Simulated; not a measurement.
**AlN: thickness series**

The parent structure is AlN in the zinc blende structure (space group F-43m, No. 216; a = 4.370 Å). Axes: x, y, z lie along the cube axes.

Free-standing slabs (2 atom(s) a layer) normal to [110] with 15 Å of vacuum; in-plane cell held at bulk.

Level of theory: r2SCAN, PAW, cutoff 500 eV, without spin-orbit coupling.

Notes on the quantities. excess energy per area of both faces: slab less bulk energy over the cell's area: twice a surface energy.

```tsv
change	excess energy per area of both faces	band gap	gap character	smallest direct gap
base	–	3.94 eV	–	4.84 eV
1 layer	–	1.63 eV	indirect, U → Γ	2.99 eV
2 layers	4.05 J/m²	3.38 eV	indirect, k = (0.182, 3/8, 0) in the run's primitive reciprocal basis → Γ	3.71 eV
3 layers	5.22 J/m²	2.08 eV	indirect, X → Γ	2.72 eV
4 layers	4.99 J/m²	3.01 eV	indirect, k = (0.364, -1/2, 0) in the run's primitive reciprocal basis → Γ	3.24 eV
5 layers	5.05 J/m²	2.84 eV	indirect, U → Γ	3.32 eV
6 layers	5.04 J/m²	3.15 eV	indirect, U → Γ	3.45 eV
7 layers	5.04 J/m²	3.11 eV	indirect, U → Γ	3.38 eV
```

Slab and bulk use different k-meshes, which limits the precision of the excess energy. Stability against distortions was not tested. This is not the structure that AlN has at room temperature and ambient pressure. Labels are those of the standard path for the cell's own space group.
